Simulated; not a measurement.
wurtzite AlN, cell Al48N48, at 600 K and a fixed volume of 10.65 Å³/atom (total pressure 2.2 GPa in the classical run, on this k-sampling). All values below come from PBE (plane waves, PAW). k-points: Γ only. The nuclei were sampled twice by Langevin dynamics: as classical particles (2.0 ps), and as quantum particles by path-integral MD with a ring of 5 beads (0.6 ps). The classical run's thermal shifts were scaled from its mean of 595 K to the target. k_BT = 51.7 meV.

Are classical nuclei good enough here for the energy, the pressure and the atoms' spread?

The quantum kinetic energy is 1.14 times 3k_BT/2; the total energy differs by +21 ± 1 meV/atom and the pressure by +0.36 ± 0.04 GPa. U_iso of Al goes from 0.0046 Å² to 0.0048 Å²; U_iso of N goes from 0.0046 Å² to 0.0048 Å². Each U_iso has a sampling error of up to 0.0001 Å², so its rise is barely resolved in runs this short, and the two elements' rises can't be ranked. Classical nuclei err noticeably in the energy and the pressure; for the atoms' spread the difference is small.
